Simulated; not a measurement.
This concerns the energy of one spin order of FePt (P4/mmm) over another. The value is E(A) − E(B), in meV per atom.

A: FePt (P4/mmm), 4 atoms in the cell; spin state with PBE: moments up on 1 and down on 1 atoms, net moment 0.0 μB a cell.
```xyz
4
Lattice="2.7535 0.0000 0.0000 0.0000 2.7535 0.0000 0.0000 0.0000 7.3666" Properties=species:S:1:pos:R:3 pbc="T T T"
Fe     0.0000     0.0000     0.0000
Pt     1.3767     1.3767     1.8417
Fe     0.0000     0.0000     3.6833
Pt     1.3767     1.3767     5.5250
```
Directions of the spins, in the order of the atoms (0 for none): + 0 - 0.

B: FePt (P4/mmm), 2 atoms in the cell; spin state with PBE: net moment 3.3 μB a cell.
```
FePt
1.0
    2.73068     0.00000     0.00000
    0.00000     2.73068     0.00000
    0.00000     0.00000     3.76353
Fe Pt
1 1
Direct
  0.00000   0.00000   0.00000
  0.50000   0.50000   0.50000
```

The program with PAW potentials; structures come from PBE relaxations, nuclei static, no net charge. The program runs with its PAW set soft_1. Other levels take these structures, unless marked own geometry. The lattices are those relaxed with PBE, so at other levels the solids can be strained, which adds to the spread. A dispersion term (D3(BJ), or D4 for r2SCAN) was computed beside these levels and is taken off wherever the name lacks it. Space groups of crystals are read within 0.01 Å. Spin-orbit coupling is left out. Spin states are those reached from the starting moments, not proven ground states.

Levels: PBE, PBE+D3(BJ), PBEsol, RPBE, r2SCAN, r2SCAN (own geometry).

Task: Say for each level which of the two is the more stable.

Result: too close to call: PBE (1), PBE+D3(BJ) (-2); antiparallel moments (A): PBEsol (-5); parallel moments (B): RPBE (5), r2SCAN (12), r2SCAN (own geometry) (12) (values in meV/atom; within 4 meV/atom of zero counts as too close to call). The levels shown span 17 meV/atom, from PBEsol (-5) to r2SCAN (12). They disagree on the sign.
